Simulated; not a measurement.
Functionals compared on H on the 1x1 (110) surface of 3C silicon carbide (cut with top plane C + Si), one in a 2x2 cell, started at the site 'top C', in the program (plane waves, PAW). The structure was relaxed with PBE; the other rows are single points on it, each with its references at the same level. Cutoff 420 eV (500 eV for r2SCAN).

Host crystal: 3C silicon carbide, with a band gap (PBE, scalar-relativistic without spin-orbit coupling).

Set-up: 49 atoms, 7.7 Å thick at the start under the adsorbate (thin: gaps and levels are the slab's own); mesh 3x3x1; 0.01 eV smearing; dipole correction on; 24 atoms held, the rest relaxed; start symmetry kept, larger cells not searched; spin-polarised, ending with about 0.1 μB a cell, a value that depends on the mesh; orders that need a larger cell were not tried, no spin-orbit, no U, no dispersion correction. The slab shows no gap over 0.04 eV on its mesh. At the end it is bonded to C. In PBE it is, or lies within 0.03 eV of, the lowest of the starts that converged. These notes are the PBE run's. RPBE: The program's check for a lower electronic state was not made. r2SCAN: The program's check for a lower electronic state was not made. Adsorption energies are against ½ H2(g). A negative adsorption energy means that the adsorbate is more stable on the surface than in its reference.

```
functional  adsorption energy (eV)  work function of the top face (eV)  rough cost of the single point
----------  ----------------------  ----------------------------------  ------------------------------
PBE                          -1.28                                3.91                               –
RPBE                         -1.17                                3.80   around 8 core-minutes (rough)
r2SCAN                         [?]                                 [?]         roughly 11 core-minutes
```

Q: Complete the blanks.

A: 
- r2SCAN, adsorption energy (eV): -1.17
- r2SCAN, work function of the top face (eV): 3.82

The program is an electronic-structure code.
